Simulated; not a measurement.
A periodic model of amorphous Ti20O43Al2:

```
CELL_PARAMETERS angstrom
      9.38682     0.04579     0.30005
      0.04579     8.80662     0.15483
      0.30005     0.15483     9.59789
ATOMIC_POSITIONS crystal
  Ti 0.16169 0.84794 0.38078
  Ti 0.55773 0.05787 0.26705
  Ti 0.32897 0.34111 0.16654
  Ti 0.65671 0.81724 0.01360
  Ti 0.91375 0.59237 0.51827
  Ti 0.62309 0.25186 0.69776
  Ti 0.04830 0.83809 0.89495
  Ti 0.13547 0.22808 0.40051
  Ti 0.37037 0.10398 0.59150
  Ti 0.76837 0.16067 0.45423
  Ti 0.44026 0.67608 0.20596
  Ti 0.64834 0.73827 0.40651
  Ti 0.43192 0.77429 0.74898
  Ti 0.88519 0.49270 0.90790
  Ti 0.24915 0.55616 0.93382
  Ti 0.70385 0.45384 0.23461
  Ti 0.08921 0.38654 0.67259
  Ti 0.08992 0.19942 0.00706
  Ti 0.38413 0.51009 0.51015
  Ti 0.88195 0.96029 0.18080
  O  0.94108 0.86903 0.75416
  O  0.18903 0.21661 0.60717
  O  0.47835 0.37298 0.59881
  O  0.13382 0.02265 0.93439
  O  0.75544 0.74432 0.56669
  O  0.53568 0.55625 0.36159
  O  0.75520 0.94134 0.34946
  O  0.32961 0.91510 0.64819
  O  0.04330 0.60515 0.93931
  O  0.68058 0.34127 0.85157
  O  0.67390 0.99687 0.10329
  O  0.23804 0.04234 0.40946
  O  0.46148 0.79952 0.04882
  O  0.30975 0.37408 0.36405
  O  0.46563 0.13940 0.74942
  O  0.92555 0.14268 0.10740
  O  0.28896 0.69382 0.35311
  O  0.00649 0.31229 0.85935
  O  0.68826 0.24712 0.28340
  O  0.74617 0.33505 0.54302
  O  0.88520 0.83985 0.02434
  O  0.72330 0.62192 0.91502
  O  0.74184 0.07276 0.64219
  O  0.25971 0.33892 0.97189
  O  0.60700 0.85478 0.80697
  O  0.43066 0.16283 0.16969
  O  0.52964 0.45478 0.11499
  O  0.43993 0.56744 0.84909
  O  0.28431 0.56895 0.11720
  O  0.66385 0.69184 0.17826
  O  0.95796 0.14459 0.40888
  O  0.53098 0.10545 0.46570
  O  0.14924 0.24789 0.20145
  O  0.48544 0.68619 0.58142
  O  0.91795 0.52397 0.70398
  O  0.23040 0.51750 0.67225
  O  0.83733 0.43688 0.09501
  O  0.80469 0.58127 0.35987
  O  0.24733 0.76091 0.86055
  O  0.50031 0.85720 0.32071
  O  0.05743 0.87971 0.23248
  O  0.03764 0.74674 0.50256
  O  0.03885 0.41999 0.48363
  Al 0.58258 0.48674 0.93428
  Al 0.76698 0.88196 0.69505
```

Methods: PBE, scalar-relativistic without spin-orbit coupling; r2SCAN, scalar-relativistic without spin-orbit coupling; HSE06, scalar-relativistic without spin-orbit coupling. Neutral PBE cell, which sets geometry, pressure and energy: sampling: a 2×2×2 Γ-centred mesh; Fermi-Dirac width 0.02 eV; no spin polarisation. Exact exchange is cut at the faces of this 9 Å cell, which leaves hybrid gaps a finite-size error.

Preparation: random packing, a CHGNet melt and quench, and a DFT relaxation. O atoms were pushed apart under 1.9 Å during the dynamics, to hinder bonds among them. The hot cell started wider than the set density and was brought back towards it in steps. It is the lowest in DFT energy of 2 quenches. It is a model cell: composition and starting density were chosen by hand, and all elements were melted together. No dispersion term was used. Its density started from a set value of 3.56 and ended at 3.56 g/cm³. The quench (nominally 300 K/ps over its main leg) was far faster than any real one, so the model tends to hold more defects than a real film. Values belong to this one cell and scatter from quench to quench. The volume was held where the preparation left it and the shape relaxed.

Give the pressure, the energy against reference phases and the spacing of the highest filled and lowest empty levels.


| Quantity | Result |
|---|---|
| Pressure on a 2×2×2 Γ-centred mesh | 3.06 GPa |
| Largest force and stress component on that mesh (the relaxation ran on the zone centre alone) | 0.15 eV/Å and 3.1 GPa |
| Energy relative to anatase TiO2 + corundum (lowest mix at this level among the phases computed, not always the ambient ones) | 0.145 eV/atom |
| Level gap on a 2×2×2 Γ-centred mesh (PBE) | 2.56 eV |
| Level gap at the zone centre (PBE) | 2.69 eV |
| Level gap at the zone centre (r2SCAN) | 3.01 eV |
| Level gap at the zone centre (HSE06) | 4.21 eV |
| Distance between the nearest levels spread over more than a fifth of the atoms or a third of the atoms of their main element (six at least) (PBE, zone centre) | 2.72 eV |

At PBE and the zone centre, how localised are the states just below and above the Fermi level (participation number: the atoms over which a state spreads)?

The highest filled state is spread over 12.6 atoms' worth, largest on O60, with weights by element (charge in smoothed Voronoi cells) O 0.92, Ti 0.08, Al 0.00. The lowest empty state is spread over 9.0 atoms' worth, largest on Ti12, with weights by element (charge in smoothed Voronoi cells) Ti 0.79, O 0.20, Al 0.00.

At PBE the highest filled level falls only just short of the spread asked for in the table's last row, so it is no clear band-tail or defect state.

Neighbours within Ti-Ti 3.12 Å, Ti-O 2.64 Å, Ti-Al 2.89 Å, O-O 1.58 Å, O-Al 2.24 Å, Al-Al 2.66 Å count as bonded. Two cations that share two anions don't count as bonded, nor two that share one unless they lie closer than Ti-Ti 3.04 Å, Ti-Al 2.81 Å, Al-Al 2.59 Å.

Added carriers, by PBE, scalar-relativistic without spin-orbit coupling run with an electronic-structure code on the zone centre alone. Charged cells keep the cell fixed and stand in a uniform background, with no image correction, at a width of 0.01 eV; where the count is odd the moment is locked at 1 μB, unless the neutral cell bore moments. Each starts from the undistorted neutral geometry alone. PBE's self-interaction favours spread-out carriers, so it can miss traps that a hybrid finds.

What happens at PBE when the cell takes an extra electron and the atoms relax?

Relaxation lowers the charged cell by 0.09 eV. The largest moves are O53 0.05 Å, O33 0.05 Å, O34 0.05 Å, O37 0.05 Å. The level that holds the added charge spreads over 11.4 atoms' worth, most on Ti3 (weight 0.19): a spread-out carrier, no more localised than the lowest empty state of the undistorted neutral cell. No bond crosses its cut-off with a change of over 0.15 Å (metal-metal contacts aside). Made neutral again at that geometry, the cell lies +0.14 eV from the neutral start.

What happens at PBE when the cell takes a hole and the atoms relax?

Relaxation lowers the charged cell by 0.24 eV. The largest moves are O37 0.18 Å, Ti2 0.11 Å, Ti12 0.10 Å, Ti11 0.09 Å. The level that was emptied spreads over 4.7 atoms' worth, most on O60 (weight 0.35): a localised (trapped) carrier, which neighbours of that atom can share. No bond crosses its cut-off with a change of over 0.15 Å (metal-metal contacts aside). Made neutral again at that geometry, the cell lies +0.56 eV from the neutral start.
